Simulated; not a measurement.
Starting geometry of a relaxation of a model of amorphous Si₅₁N₅₄, as a machine-learned potential (CHGNet) and a short ab initio anneal left it, thermal displacements included (the thermostat lags, so the frame can be far hotter than the set 300 K). It is a model cell: composition and starting density were chosen by hand, and all elements were melted together. Formal charges leave 42 electrons over.

```xyz
105
Lattice="10.8646 0.0000 0.0000 0.0000 10.8646 0.0000 0.0000 0.0000 10.8646" Properties=species:S:1:pos:R:3 pbc="T T T"
Si     3.2654     5.7937     9.6744
Si     6.3050     8.5296     4.0623
Si     5.3998     4.2863     4.7341
Si     7.0395     0.1930     8.2122
Si     0.6357     5.6530     2.6661
Si     7.2565     8.4338     6.9420
Si     3.7099     8.0773     0.4311
Si    10.0694     8.3619     5.9786
Si     3.2148     2.0836     2.9280
Si    10.5256     5.8259     5.2866
Si     1.3482     9.8393     9.1090
Si     7.8399     4.2531     4.4164
Si     5.6529     4.4067     7.2598
Si     1.0100    10.4958     4.5152
Si     8.5399     6.3455     0.3655
Si     7.0546     2.6380     6.4884
Si     2.3369     2.2723     5.4256
Si     3.8649    10.0573     4.3519
Si     1.9010     3.7665     3.6877
Si     9.6557     7.8217     8.9212
Si     9.5868    10.5404     2.7363
Si     4.8278     1.0320     5.6490
Si     3.6080     6.1657     2.8715
Si     6.5402     6.3750     9.1088
Si     7.6360     3.4510     1.2826
Si     6.3207     9.2373     9.6466
Si     6.1131     6.4659     1.5351
Si     0.9930     6.5101     7.4454
Si     3.9180     6.9756     7.6224
Si     2.2085     7.5492     4.4802
Si     9.8735     4.7580    10.2015
Si     5.1512     6.5425     5.6019
Si     3.9540     1.2658     0.6867
Si     1.8030     3.8897     0.3382
Si     8.8773     7.3778     3.3664
Si    10.7710     0.6403     6.6550
Si     0.9339     7.0351    10.5638
Si     8.9117     4.7617     7.6380
Si     9.9166    10.5791    10.4726
Si     1.5556    10.4563     1.3611
Si     7.4907     0.6218     0.5762
Si     4.3807     4.2938     1.3680
Si     7.7290    10.3529     5.0862
Si     3.1324     1.3576     9.3504
Si     8.5008     2.4121     9.3290
Si     3.6935     2.7085     7.4197
Si    10.0566     7.9534     1.0666
Si     0.3330     1.5167     8.9154
Si     7.3225     1.4204     3.3903
Si     4.8886    10.1367     1.5798
Si     4.1258     9.6347     7.7574
N      5.5143    10.3178     8.3863
N      6.6546     0.2701     2.1379
N      7.6963    10.1286     6.7543
N      8.9848     6.1196     9.4088
N      4.4793     2.5381     1.6409
N      6.0299     4.6196     1.2422
N      4.8211     6.2230     9.0064
N      2.9317    10.3038     8.9187
N      8.6324     0.5742     3.9179
N      1.8398     6.9105     2.7704
N      7.0813     5.1016     8.0023
N      0.6632     5.1234    10.4655
N      0.4221     4.9288     4.1900
N      1.5925     2.5140     9.7930
N      9.5778     3.5827     8.7741
N      9.0962    10.7535     1.1143
N      0.6411     7.4699     8.8554
N      0.5551    10.6753     2.8196
N      7.5902     3.0822     2.9837
N      9.6268     9.0653    10.0897
N      2.5720     5.8459     8.1269
N      7.5765     1.8353     7.9684
N      9.1380     8.0349     7.3582
N      9.4579     7.1341     4.8875
N      0.8626     1.2306     5.4134
N      5.0139     9.4268     3.3874
N      7.5355     2.3604    10.8189
N      1.0291     7.2066     5.7657
N      7.4376    10.6607     9.9308
N      8.8321     4.7538     0.7817
N      7.0079     6.8331    10.7918
N      3.7923     7.0242     4.5377
N      9.3463     8.7686     2.6344
N      6.5350     7.6299     5.6409
N      7.0063     7.1798     3.1299
N      9.9961     6.5880     2.3279
N      3.4988     4.5294    10.8226
N      2.3061     9.2854     4.4731
N      6.6076     1.2462     5.1530
N      4.5065     6.8853     1.5708
N      3.5713     1.0801     4.3141
N      0.8251    10.1247    10.7134
N      3.0832     9.4798     1.2124
N      8.3552     3.5329     5.9381
N      9.6619     1.2051     9.5456
N     10.6765     9.9612     5.7680
N      1.3025     4.2066     2.0352
N      4.3604    10.2542     5.9157
N      6.6895     7.9694     8.5752
N      2.3651     1.0703     1.7048
N      5.1551     9.1207     0.0397
N     10.4552     5.4027     6.9951
N      0.5101    10.8331     8.1320
N      2.5670     7.1188    10.5634
```

The numbers are results of PBE, scalar-relativistic without spin-orbit coupling (plane waves to 420 eV, PAW), not measurements. Sampling: the zone centre alone; Fermi-Dirac width 0.02 eV; no spin polarisation. The cell is held.

Cut-offs for bonds: Si-Si 2.60 Å, Si-N 2.22 Å, N-N 1.70 Å. Two cations that share two anions don't count as bonded, nor two that share one unless they lie closer than Si-Si 2.38 Å.

What does the relaxation do?

The energy falls by 173 meV/atom in 54 steps, and the largest force component goes from 5.60 to 0.026 eV/Å. The calculation finished and met its thresholds. Stress components of up to 5.5 GPa stay. Mean coordination at one set of cut-offs (Si counts its bonds to Si as well as to N): Si 3.86 to 3.86, N 3.06 to 3.02. A later run seeded with moments lost them.

How do the atoms move (Å, apart from the cell's own change and a common shift)?


| atom | dx | dy | dz |
|---|---|---|---|
| Si17 | -0.91 | 0.15 | 0.82 |
| Si36 | 0.33 | -0.91 | 0.02 |
| Si48 | -0.13 | 0.77 | -0.21 |
| N104 | -0.32 | -0.73 | 0.08 |
| Si10 | -0.57 | -0.45 | -0.22 |
| N76 | 0.33 | -0.51 | 0.31 |
| Si19 | -0.57 | -0.38 | -0.02 |
| N59 | -0.03 | 0.53 | -0.22 |
| N97 | -0.13 | -0.33 | -0.39 |
| N67 | 0.14 | 0.44 | -0.05 |
| Si8 | 0.20 | -0.36 | -0.13 |
| Si7 | 0.03 | 0.10 | 0.36 |
| Si11 | 0.13 | 0.32 | 0.15 |
| N86 | 0.20 | 0.18 | -0.26 |
| Si44 | 0.03 | 0.37 | -0.03 |
| N84 | 0.19 | 0.04 | -0.31 |
| N57 | 0.08 | 0.14 | 0.32 |
| N92 | 0.22 | -0.17 | -0.23 |
| N94 | -0.05 | 0.03 | 0.35 |
| N61 | 0.08 | -0.23 | 0.25 |
| Si3 | 0.25 | 0.22 | -0.07 |
| Si35 | 0.14 | -0.04 | -0.29 |
| N56 | -0.12 | 0.16 | 0.25 |
| N81 | -0.12 | -0.02 | -0.29 |
| N70 | 0.30 | -0.05 | -0.05 |
| N102 | 0.07 | -0.03 | 0.28 |
| Si13 | 0.04 | -0.18 | -0.22 |
| N93 | 0.05 | 0.26 | 0.10 |
| Si38 | -0.09 | -0.19 | -0.18 |
| N87 | 0.10 | -0.22 | -0.15 |
| Si25 | -0.09 | 0.26 | -0.01 |
| Si2 | 0.25 | 0.07 | 0.00 |
| N53 | -0.04 | 0.21 | -0.15 |
| N91 | 0.03 | 0.11 | 0.23 |
| Si15 | -0.10 | 0.13 | -0.19 |
| N82 | -0.23 | -0.09 | 0.06 |
| Si46 | 0.12 | 0.02 | -0.21 |
| N101 | 0.04 | 0.19 | -0.14 |
| N95 | 0.11 | -0.13 | 0.17 |
| N103 | -0.16 | -0.06 | -0.17 |
| Si40 | 0.15 | 0.11 | 0.14 |
| Si50 | 0.13 | 0.16 | 0.11 |
| Si47 | -0.05 | -0.05 | -0.22 |
| Si22 | -0.11 | 0.17 | -0.09 |
| Si51 | -0.08 | 0.19 | -0.09 |
| N79 | 0.03 | 0.08 | 0.20 |
| Si26 | -0.15 | 0.06 | 0.14 |
| N75 | 0.03 | -0.10 | -0.19 |
| N98 | -0.08 | -0.16 | -0.11 |
| N85 | -0.11 | 0.18 | 0.01 |
| Si42 | 0.01 | 0.07 | 0.19 |
| Si12 | 0.17 | -0.10 | 0.05 |
| Si43 | -0.11 | 0.17 | 0.02 |
| N96 | 0.19 | 0.03 | -0.04 |
| N60 | 0.05 | -0.19 | -0.04 |
| Si6 | 0.18 | -0.02 | 0.07 |
| N99 | 0.01 | 0.14 | 0.14 |
| N55 | 0.10 | 0.17 | -0.01 |
| N64 | -0.01 | -0.19 | -0.02 |
| N83 | -0.03 | -0.17 | 0.08 |
| N105 | 0.13 | 0.13 | 0.00 |
| N73 | -0.13 | -0.08 | 0.11 |
| Si45 | -0.05 | -0.15 | 0.09 |
| N71 | -0.09 | -0.11 | 0.11 |
| Si34 | -0.10 | 0.03 | -0.13 |
| Si14 | 0.00 | -0.14 | -0.10 |
| Si31 | -0.02 | 0.10 | -0.13 |
| Si21 | 0.06 | -0.04 | -0.15 |
| N68 | -0.12 | -0.06 | -0.10 |
| N52 | -0.07 | -0.03 | 0.15 |
| Si16 | 0.01 | -0.15 | 0.04 |
| N74 | 0.02 | -0.02 | -0.15 |
| N100 | 0.13 | 0.08 | 0.03 |
| Si28 | -0.02 | -0.15 | 0.00 |
| Si23 | -0.01 | -0.07 | 0.13 |
| N88 | -0.13 | -0.02 | 0.05 |
| N77 | 0.14 | 0.01 | -0.02 |
| Si37 | 0.03 | -0.03 | -0.13 |
| Si41 | 0.11 | 0.07 | 0.02 |
| Si27 | 0.06 | 0.08 | 0.08 |
| N54 | -0.10 | 0.04 | 0.07 |
| N80 | -0.09 | -0.04 | 0.07 |
| N72 | 0.01 | 0.07 | -0.10 |
| N78 | 0.02 | 0.02 | 0.11 |
| Si30 | -0.04 | -0.03 | 0.10 |
| Si33 | 0.03 | 0.10 | 0.05 |
| Si49 | 0.05 | -0.01 | -0.10 |
| Si20 | 0.06 | 0.05 | -0.07 |
| N63 | 0.00 | 0.05 | -0.09 |
| Si4 | -0.06 | -0.06 | 0.06 |
| Si9 | -0.08 | -0.06 | 0.02 |
| N65 | -0.02 | 0.10 | 0.00 |
| Si1 | 0.08 | 0.03 | 0.04 |
| Si39 | 0.07 | 0.04 | -0.01 |
| N66 | -0.03 | 0.01 | 0.07 |
| Si29 | 0.05 | 0.05 | -0.01 |
| Si5 | -0.02 | -0.07 | -0.03 |
| N90 | -0.02 | 0.03 | -0.06 |
| Si18 | 0.02 | -0.04 | 0.05 |
| N69 | -0.04 | 0.05 | 0.01 |
| N58 | 0.00 | 0.05 | -0.02 |
| N89 | 0.03 | -0.03 | -0.03 |
| Si32 | -0.01 | 0.02 | 0.04 |
| Si24 | 0.00 | 0.03 | 0.02 |
| N62 | 0.03 | -0.01 | -0.01 |
